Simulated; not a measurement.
Subject: the energy of one form of C over another. The value is E(A) − E(B), in meV per atom.

A: C (Pm-3n), 46 atoms in the cell; this is a structure built by hand that this text hasn't matched to a measured one, k-point mesh 5×5×5 on the run's own vectors.
```
CELL_PARAMETERS angstrom
      6.67195     0.00000     0.00000
      0.00000     6.67195     0.00000
      0.00000     0.00000     6.67195
ATOMIC_POSITIONS crystal
  C  0.25000 0.00000 0.50000
  C  0.75000 0.00000 0.50000
  C  0.50000 0.25000 0.00000
  C  0.50000 0.75000 0.00000
  C  0.00000 0.50000 0.25000
  C  0.00000 0.50000 0.75000
  C  0.18448 0.18448 0.18448
  C  0.81552 0.81552 0.18448
  C  0.81552 0.18448 0.81552
  C  0.18448 0.81552 0.81552
  C  0.68448 0.68448 0.31552
  C  0.31552 0.31552 0.31552
  C  0.68448 0.31552 0.68448
  C  0.31552 0.68448 0.68448
  C  0.81552 0.81552 0.81552
  C  0.18448 0.18448 0.81552
  C  0.18448 0.81552 0.18448
  C  0.81552 0.18448 0.18448
  C  0.31552 0.31552 0.68448
  C  0.68448 0.68448 0.68448
  C  0.31552 0.68448 0.31552
  C  0.68448 0.31552 0.31552
  C  0.00000 0.30576 0.11862
  C  0.00000 0.69424 0.11862
  C  0.00000 0.30576 0.88138
  C  0.00000 0.69424 0.88138
  C  0.11862 0.00000 0.30576
  C  0.11862 0.00000 0.69424
  C  0.88138 0.00000 0.30576
  C  0.88138 0.00000 0.69424
  C  0.30576 0.11862 0.00000
  C  0.69424 0.11862 0.00000
  C  0.30576 0.88138 0.00000
  C  0.69424 0.88138 0.00000
  C  0.80576 0.50000 0.38138
  C  0.19424 0.50000 0.38138
  C  0.80576 0.50000 0.61862
  C  0.19424 0.50000 0.61862
  C  0.50000 0.61862 0.19424
  C  0.50000 0.61862 0.80576
  C  0.50000 0.38138 0.19424
  C  0.50000 0.38138 0.80576
  C  0.61862 0.80576 0.50000
  C  0.61862 0.19424 0.50000
  C  0.38138 0.80576 0.50000
  C  0.38138 0.19424 0.50000
```

B: C (graphite, P6₃/mmc), 4 atoms in the cell, k-point mesh 18×18×6 on the run's own vectors.
```xyz
4
Lattice="2.4650 0.0000 0.0000 -1.2325 2.1347 0.0000 0.0000 0.0000 6.7419" Properties=species:S:1:pos:R:3 pbc="T T T"
C      0.0000     0.0000     1.6855
C      0.0000     0.0000     5.0564
C      0.0000     1.4232     1.6855
C      1.2325     0.7116     5.0564
```

Plane-wave PAW calculations with the program, its default PAW set, cutoff 420 eV, 500 eV for r2SCAN. The structures are at rest with PBE+D3(BJ); other levels are single points on them. Neutral cells; Fermi-Dirac smearing of at most 0.05 eV in the solids, energies taken to zero width. The lattices are those relaxed with PBE+D3(BJ), so at other levels the solids can be strained, which adds to the spread. Larger cells are relaxed from a start prepared with the learned potential CHGNet, on a coarser mesh till forces fall under 0.03 eV/Å, which some starts already meet. A dispersion term (D3(BJ), or D4 for r2SCAN) was computed beside these levels and is taken off wherever the name lacks it. No zero-point or thermal terms. The structures are the rest points that the relaxations reached, not proven lowest. No phonons were computed, so the higher form may be unstable once its symmetry is let go.

Question: Estimate the value that r2SCAN+D4 returns for this input.

Answer: 246 meV/atom for A less B, so C (graphite, P6₃/mmc) (B) lies lower.

Question: List the value at the remaining levels and say how far they part.

Answer: 
```json
[
 {"Functional": "PBE", "value (meV/atom)": "227", "less r2SCAN+D4": "-19"},
 {"Functional": "PBE+D3(BJ)", "value (meV/atom)": "216", "less r2SCAN+D4": "-30"}
]
```

The levels span 30 meV/atom, from PBE+D3(BJ) (216) to r2SCAN+D4 (246).
